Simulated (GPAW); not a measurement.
# Equation of state of hcp Be (space group 194): energy against volume (GPAW, LDA)

```
CELL_PARAMETERS angstrom
      2.20093     0.00000     0.00000
     -1.10047     1.90606     0.00000
      0.00000     0.00000     3.44076
ATOMIC_POSITIONS crystal
  Be 0.66667 0.33333 0.75000
  Be 0.33333 0.66667 0.25000
```

Method: LDA (Perdew-Wang 92), GPAW PAW datasets LDA (gpaw-data 1.0.1) (plane waves; GPAW). Settings: mode = pw; ecut = 780 eV; xc = LDA; kpts = 30 30 17; mesh shift (steps) = 0 0 0; occupations.name = fermi-dirac; occupations.width = 0.05 eV; nbands = -8; convergence.density = 1e-05 e/electron; convergence.energy = 1e-05 eV/electron; symmetry.symmorphic = false; symmetry.tolerance = 0.0005; maxiter = 120. The cell above is the first row's. The rows scale it uniformly. In all rows fractional positions and the k mesh are held. E is the free energy at the stated smearing, counted from the lowest row.

```
V (Å^3/atom)  E (meV/atom)
------------  ------------
7.217                10.38
7.374                 3.93
7.531                 0.55
7.688                 0.00
7.845                 2.02
8.002                 6.40
8.159                12.93
8.315                21.44
8.472                    ?
```

### Question
Using the third-order Birch-Murnaghan form, a cubic in V^(-2/3), estimate the missing E at V = 8.472 from the other rows, showing the fit.

### Answer
With u = V^(-2/3) - 0.255, the rows have u = 0.012770, 0.008956, 0.005274, 0.001719, -0.001718, -0.005042, -0.008259, -0.011354. Least squares gives E = 0.686 - 586.54·u + 107423·u² - 161832·u³. Residuals (row less fit): 0.003, -0.003, -0.007, 0.006, 0.008, 0.005, -0.019, 0.009; standard error 0.013 (degrees of freedom: 4). Its minimum lies at u = 0.002747, so V0 = (0.257747)^(-3/2) = 7.642. There d²E/du² = 212200 and d³E/du³ = -971000, so B0 = (4/9) × 7.642^(-7/3) × 212200 × 0.160218 = 131 GPa (the last factor turns the table's units into GPa), and B0' = 4 + (2/3) × 0.257747 × (-971000)/212200 = 3.2. The program's pressures in the fitted runs (not shown) pass through zero at V = 7.64, 0.02 % from this V0. At the withheld row, u = -0.014374, so E = 0.686 - 586.54 × (-0.014374) + 107423 × (-0.014374)² - 161832 × (-0.014374)³ = 31.792 meV/atom. The calculation gives 31.76 meV/atom, 0.032 meV/atom below the prediction (0.1 % of the range of E in the table). The row lies outside the fitted rows, so this is an extrapolation. From the scatter of the fitted rows alone, a prediction at this place has a standard error of 0.031 meV/atom, so the miss is 1.0 times that.

Carrying the step between the two nearest rows on in a straight line would have given 30.00, off by 1.76; series whose last step already gives the withheld value aren't shown. The scan was laid around a cell of about the measured size, scaled by a guess for this functional; axis ratios and inner coordinates come from that cell. The runs keep the symmetry of the cell, so they don't test it for distortions. The shape of the cell and the inner coordinates aren't relaxed, so V0 and B0 belong to this uniform scaling; a relaxed crystal lies no higher in energy and is usually softer. Cutoffs and mesh are single choices, not tested for convergence of this quantity. Series with a scatter that would blur these digits, or in which a gap closes, are not shown. Nor are scans whose minimum lies at an end fitted in this form.
